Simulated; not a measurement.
**PBE against r2SCAN: KF, pressure 0.9 GPa**

The reference is KF in the rock salt structure (space group Fm-3m, No. 225; a = 5.421 Å).

(Cell as relaxed with PBE.)

Levels (PAW): PBE (420 eV, no spin-orbit coupling); r2SCAN (500 eV, scalar-relativistic without spin-orbit coupling).

Each level relaxes its own structure.

```csv
base,PBE,r2SCAN
volume per atom,19.91 Å³,18.80 Å³
lattice parameter a,5.421 Å,5.318 Å
band gap,5.96 eV,6.91 eV
```

Perturbation: a hydrostatic pressure of 0.9 GPa.

```csv
quantity,PBE,r2SCAN
gap character,direct at Γ,[?]
mean gap deformation potential ΔEg/Δln V,-5.1 eV,[?]
volume per atom,19.35 Å³,[?]
electron mass,0.55 mₑ (at Γ),[?]
```

Task: Given the PBE results, estimate those of r2SCAN.

Result: 
- gap character, r2SCAN: direct at Γ
- mean gap deformation potential ΔEg/Δln V, r2SCAN: -5.5 eV
- volume per atom, r2SCAN: 18.35 Å³
- electron mass, r2SCAN: 0.54 mₑ (at Γ)

PBE's mean gap deformation potential ΔEg/Δln V lies 0.4 eV above r2SCAN's; PBE's volume per atom lies 1.00 Å³ above r2SCAN's (5.4 %); the two agree on the gap character. Neither level is exact; r2SCAN is the comparison here, not a measurement.

Load acts through the strain it causes; cell and atoms are relaxed under it. Masses are band curvatures over ±0.01 Å⁻¹ around the edge. Whether these cells are dynamically stable was not tested.
